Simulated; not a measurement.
Density of states of PbI2 (P-3m1) above the conduction band minimum, the program with r2SCAN+D4 with spin-orbit coupling, rigid bands; cell volume 130.3 Å³.

(energy from edge (eV), 10⁻³ states/eV/cell): (0.006, 25.9); (0.031, 61.4); (0.056, 91.7); (0.081, 124); (0.106, 164); (0.131, 219); (0.156, 317); (0.181, 333); (0.206, 349); (0.231, 365); (0.256, 385); (0.281, 404); (0.319, 435); (0.344, 458); (0.369, 481); (0.394, 506); (0.419, 530); (0.444, 557); (0.469, 583); (0.494, 612); (0.519, 640); (0.544, 671); (0.569, 702); (0.594, 737)

What effective density of states at 300 K does this give (∫ g(E) exp(−E/k_BT) dE, both spins, divided by the cell's size)?

1.1e19 cm⁻³, a density-of-states mass of 0.56 mₑ, valleys and band degeneracy included.

Geometry: cell and atoms relaxed with r2SCAN+D4.
